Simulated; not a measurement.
**Input and output of a self-consistent single point for ScRu (Pm-3m, 2 atoms in the cell) (unnamed code)**

Method: r2SCAN, default PAW files made with PBE (plane waves; the unnamed code).

This input was run:

Unnamed-code input:
```yaml
# ScRu
crystal:
  lattice:
    - [3.20300000, 0.00000000, 0.00000000]
    - [0.00000000, 3.20300000, 0.00000000]
    - [0.00000000, 0.00000000, 3.20300000]
  atoms:
    - { symbol: Sc, position: [0.50000000, 0.50000000, 0.50000000] }
    - { symbol: Ru, position: [0.00000000, 0.00000000, 0.00000000] }
basis:
  ecutwfc: 500.0
kpoints:
  mp_grid: { grid: [10, 10, 10] }
hamiltonian:
  xc: r2scan
  pseudopotentials: { kind: paw }
scf:
  occupations: { method: cold, width: 0.136 }
output:
  forces: true
  eigenvalues: true
  stress: true
```

Output, abridged:

```
WARN dft: RAYON_NUM_THREADS=1 ignored (pool sized by the plan → 1); use --threads N
Pseudopotentials: kind: paw
Pseudopotential: Sc, paw, valence charge 11
Pseudopotential: Ru, paw, valence charge 16
Crystal: 2 atoms, lattice volume = 32.860 Å³
Basis set: ecut = 500 eV, 847 PW (Γ), exchange–correlation on 96×96×96 points (64 copies of the dense FFT grid, shifted against one another)
Bands: 18, of which v1, the nominal top of the filled ones, is band 14 counted from 1 (13 counted from 0)
Symmetry: 48 space group operations
Space group: Pm-3m (ITA 221), of the structure as read, at distance tolerance 3.2e-5 Å
k-points: 56 of 1000
PAW frozen core: Sc, regenerated for the run's functional
PAW frozen core: Ru, regenerated for the run's functional
Initial density: superposition of atomic densities (neutral atoms: chi_scale 0, normalization atom), corrected by the library's trained network
Initial wavefunctions: pseudopotential atomic-orbital guess
Eigensolver: davidson
Functional: x = r2scan, c = r2scan; τ floored in thin density (d = 2e-4 eV/Å³)
SCF iter   1: F=—  HF=-8032.378603 eV  |F-HF|=—  |Δ(HF+E_count)|=         —  Δρ=1.80e-2  dr2=1.41e-1  dr2_τ=3.27e-2  ethr=1.77e-3  ⟨swp⟩=4.4  Hψ=4030  notcnv=0
all-band conjugate gradients solve this SCF's bands
preconditioner: auto → none
SCF iter   2: F=—  HF=-8032.415127 eV  |F-HF|=—  |Δ(HF+E_count)|=   3.65e-2  S|Δr|=    0.00e0  Δρ=7.89e-3  dr2=9.09e-3  dr2_τ=5.41e-3  ethr=5.21e-4  ⟨swp⟩=2.0  Hψ=1681  notcnv=0  defer=18
SCF iter   3: F=—  HF=-8032.416087 eV  |F-HF|=—  |Δ(HF+E_count)|=   9.61e-4  S|Δr|=    0.00e0  Δρ=4.02e-3  dr2=4.73e-3  dr2_τ=3.37e-4  ethr=3.37e-5  ⟨swp⟩=2.0  Hψ=1591  notcnv=0  defer=18
SCF iter   4: F=—  HF=-8032.416174 eV  |F-HF|=—  |Δ(HF+E_count)|=   8.64e-5  S|Δr|=    0.00e0  Δρ=1.84e-3  dr2=1.28e-3  dr2_τ=1.11e-4  ethr=1.75e-5  ⟨swp⟩=2.0  Hψ=1165  notcnv=0  defer=18
SCF iter   5: F=—  HF=-8032.416133 eV  |F-HF|=—  |Δ(HF+E_count)|=   4.09e-5  S|Δr|=    0.00e0  Δρ=4.38e-4  dr2=2.10e-5  dr2_τ=2.06e-6  ethr=4.75e-6  ⟨swp⟩=1.9  Hψ=1090  notcnv=0  defer=18
SCF iter   6: F=—  HF=-8032.416151 eV  |F-HF|=—  |Δ(HF+E_count)|=   1.77e-5  S|Δr|=    0.00e0  Δρ=1.32e-4  dr2=5.07e-6  dr2_τ=2.47e-7  ethr=7.77e-8  ⟨swp⟩=2.6  Hψ=1710  notcnv=0  defer=18
SCF iter   7: F=-8032.416151 eV  HF=-8032.416151 eV  |F-HF|=3.86e-8  |Δ(HF+E_count)|=   4.57e-7  S|Δr|=    0.00e0  Δρ=1.27e-5  dr2=5.52e-8  dr2_τ=1.56e-9  ethr=3.70e-10  ⟨swp⟩=4.5  Hψ=4156  notcnv=0
SCF 1 converged in 7 iterations: F = -8032.416151 eV  dr2 = 5.52e-8
SCF converged after 7 iterations
Stability not checked (fill_not_monotonic)
Free energy (F): -8032.416151 eV
Harris-Foulkes:  -8032.416151 eV  (|F-HF|=3.86e-8)
Internal energy: -8032.421279 eV  (E = F + TS)
E sigma→0 (E₀):  -8032.417860 eV
Entropy (-TS):   0.005128 eV (2.564 meV/atom)
Fermi energy:    16.094773 eV
--- Per-component energies (eV) ---
  E_band       = -258.446275
  E_kinetic    = 781.368533
  E_local      = -2209.242413  (includes V_loc(G=0)·N_el)
  E_nonlocal   = 426.331603
  E_hartree    = 738.872685
  E_xc         = -285.954684
  E_vxc        = -410.940396  (∫ρ·V_xc dr)
  E_paw        = -4444.300685  (= ΣΔE_a)
  E_vpaw       = -352.171338  (= ΣTr[D̂ρ^β])
  E_aug_tail   = 0.000103  (compensation charges beyond the density's cutoff)
  E_vtau       = 28.455197  (kinetic-family band-sum trace: ∫τ·v_τ [+ j·A + Jᵃ·Aᵃ] dr)
  E_ewald      = -3038.946973
  E_core_change = -0.549447  (= ΣΔE_core)
  E_smearing   = 0.005128  (= −TS)
  E_closure    = -0.000000  (closes the sum)
  Σ components = -8032.416151   (vs F -8032.416151, Δ=0.00e0)
--- Forces (eV/Å), atoms counted from 1 ---
  atom   1  Sc     0.00000000    -0.00000000     0.00000000
  atom   2  Ru    -0.00000000     0.00000000    -0.00000000
  max |Σ_I F_I| component: 4.83e-29 eV/Å
--- Stress (GPa, compression-positive) ---
       -1.619591      -0.000000       0.000000
       -0.000000      -1.619591       0.000000
        0.000000       0.000000      -1.619591
  P = ⅓ Tr σ = -1.6196 GPa (-16.196 kbar)
  The stress holds the Pulay correction. Without it, at fixed plane waves, as pw.x and ABINIT print it: P = -1.7435 GPa
--- Band table (eV; the first three rows and the last of 56) ---
  k-point 0: bands = ["-57.4465", "-34.2851", "-26.6708", "-26.6708", "-26.6708", "-11.8308", "-11.8308", "-11.8308", "10.0477", "12.6472", "12.6472", "15.7445", "15.7445", "15.7445", "19.5890", "19.5890", "21.5983", "21.5983"]
  k-point 1: bands = ["-57.4459", "-34.2833", "-26.6796", "-26.6696", "-26.6696", "-11.8609", "-11.8301", "-11.8301", "10.2484", "12.7369", "12.7843", "15.6994", "15.6994", "15.7930", "19.4009", "19.6444", "21.1897", "21.1897"]
  k-point 2: bands = ["-57.4441", "-34.2785", "-26.7024", "-26.6667", "-26.6667", "-11.9391", "-11.8283", "-11.8283", "10.8183", "12.9939", "13.1549", "15.5864", "15.5864", "15.9265", "18.8936", "19.7432", "20.3902", "20.3902"]
  k-point 55: bands = ["-57.4258", "-34.2050", "-26.7543", "-26.7543", "-26.7543", "-12.0713", "-12.0713", "-12.0713", "13.8806", "13.8806", "13.8806", "16.2401", "16.2401", "16.2401", "17.5658", "17.5658", "21.7388", "21.7388"]
```

The run converged in 7 iterations.

The starting cell comes from a database of published, mostly measured structures (it also holds non-ambient and calculated ones), without a prior relaxation at this level. Spin polarisation is off. The unnamed code's pressure includes its estimate of the finite-basis (Pulay) stress.
